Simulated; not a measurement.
For tetragonal perovskite PbTiO3, PBEsol+SOC (plane waves, PAW) gives:

lattice constant a: 3.849 Å
lattice parameter c: 4.326 Å
band gap at the measured cell (atoms relaxed with PBEsol): 1.67 eV

### Question
What does r²SCAN (plane waves, PAW) give for the same quantities?

### Answer

- lattice constant a: 3.843 Å (drops by 0.2 %)
- lattice parameter c: 4.484 Å (goes up by 3.7 %)
- band gap at the measured cell (atoms relaxed with PBEsol): 2.04 eV (rises by 0.37 eV)

For comparison: lattice constant a 3.88 Å (measured, 0 K, extrapolated to 0 K; as tabulated in Zhang et al. (2017), arXiv:1702.04817); lattice parameter c 4.155 Å (measured, 0 K, extrapolated to 0 K; as tabulated in Zhang et al. (2017), arXiv:1702.04817).

Changes are worked out from the printed values.

Unless a cell is named, each level is at its own relaxed cell (PBEsol+SOC 12.82, r²SCAN 13.24 Å³/atom).

Levels without +SOC leave out spin–orbit coupling, which shifts energies and cells of such heavy elements.

Levels without +SOC have no spin–orbit coupling; where heavier elements are present it shifts gaps, mostly down, and can invert bands. Density-functional gaps are differences of (generalised) Kohn–Sham levels.

The program's density-functional and Hartree–Fock values are scalar-relativistic unless marked +SOC, with PAW data made under PBE.

The program is an electronic-structure code.
